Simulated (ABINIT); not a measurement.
Worked example: self-consistent single point of KCl (I4mm, 2 atoms in the cell) in ABINIT.

Level of theory: PBE, norm-conserving pseudopotentials (PseudoDojo nc-sr-05 PBE standard) (plane waves; ABINIT).

```xyz
2
Lattice="0.0000 3.1356 3.1356 3.1356 0.0000 3.1356 3.1356 3.1356 0.0000" Properties=species:S:1:pos:R:3 pbc="T T T"
K      0.0000     0.0000     0.0500
Cl     3.1356     3.1356     3.1356
```

Reference input (self-consistent single point, DFT, PBE, plane waves, norm-conserving pseudopotentials (PseudoDojo nc-sr-05 PBE standard)): pseudos = [K.upf, Cl.upf]; ecut = 74 Ry; ixc = 11; occopt = 3; tsmear = 0.02 eV; ngkpt = 3 3 3; nshiftk = 1; shiftk = 0 0 0; potentials = PseudoDojo nc-sr-05 PBE standard; nband = 13; kptopt = 1; nstep = 50. This run's input differs from it in these lines:

```diff
@@ -15,3 +15,3 @@
          5.9253590960    5.9253590960    5.9253590960
-ecut 74 Ry
+ecut 34 Ry
 ixc 11
```

Output (repeated stretches shortened):

```
--- !BeginCycle
solver: {iscf: 7, nstep: 50, nline: 4, wfoptalg: 0, }
tolerances: {tolvrs: 1.00E-11, }
...

     iter   Etot(hartree)      deltaE(h)  residm     vres2
 ETOT  1  -46.541702608675    -4.654E+01 2.448E-02 5.850E+01
 ETOT  2  -46.563518651174    -2.182E-02 1.541E-03 4.267E+00
 ETOT  3  -46.564952911281    -1.434E-03 6.673E-04 3.859E-01
 ETOT  4  -46.564997856703    -4.495E-05 1.789E-04 2.508E-02
 ETOT  5  -46.564999284570    -1.428E-06 1.095E-04 4.956E-04
   [... 2 lines left out ...]
 ETOT  8  -46.564999320166    -7.309E-11 1.544E-05 2.116E-08
 ETOT  9  -46.564999320169    -2.863E-12 1.085E-05 8.939E-10
 ETOT 10  -46.564999320169     1.208E-13 6.876E-06 2.927E-11
 ETOT 11  -46.564999320169    -5.969E-13 4.888E-06 2.765E-13
 At SCF step   11       vres2   =  2.77E-13 < tolvrs=  1.00E-11 =>converged.

 Cartesian components of stress tensor (hartree/bohr^3)
  sigma(1 1)=  2.27447454E-04  sigma(3 2)=  0.00000000E+00
  sigma(2 2)=  2.27447454E-04  sigma(3 1)=  0.00000000E+00
  sigma(3 3)=  2.25092578E-04  sigma(2 1)=  0.00000000E+00

 ----iterations are completed or convergence reached----

 reduced coordinates (array xred) for    2 atoms
       0.007972999961      0.007972999961      0.992026995674
       0.499999997818      0.499999997818      0.499999997818
 cartesian forces (eV/Angstrom) at end:
    1      0.00000000000000    -0.00000000000000    -0.07318746248242
    2     -0.00000000000000     0.00000000000000     0.07318746248242
 frms,max,avg= 4.2254801E-02 7.3187462E-02   0.000E+00  0.000E+00  5.054E-05 e/A
   [... lines left out ...]
 Fermi (or HOMO) energy (hartree) =   0.06109   Average Vxc (hartree)=  -0.28235
 Fermi (or HOMO) energy (eV) =   1.66247   Average Vxc (eV)=  -7.68302
   [... lines left out ...]
total_energy        : -4.65649993201692E+01
total_energy_eV     : -1.26709807094176E+03
band_energy         : -5.42178880252130E+00
...

-Cartesian components of stress tensor (GPa)         [Pressure= -6.6686E+00 GPa]
- sigma(1 1)=  6.69173401E+00  sigma(3 2)=  0.00000000E+00
- sigma(2 2)=  6.69173401E+00  sigma(3 1)=  0.00000000E+00
- sigma(3 3)=  6.62245118E+00  sigma(2 1)=  0.00000000E+00

 Calculation completed.
```

The run converged in 11 iterations. Against the reference run the free energy goes up by 451 meV/atom, the pressure goes from 0.99 to -6.67 GPa, the largest force moves little (0.070 to 0.073 eV/Å) and the gap on the mesh goes from 5.224 to 5.245 eV.

The starting cell has typed, rounded lattice constants, without a prior relaxation at this level. Its lattice was rescaled by up to half a per cent. One atom was moved a little off its site on purpose. At the lowered cutoff the pressure carries the error of an incomplete plane-wave basis.
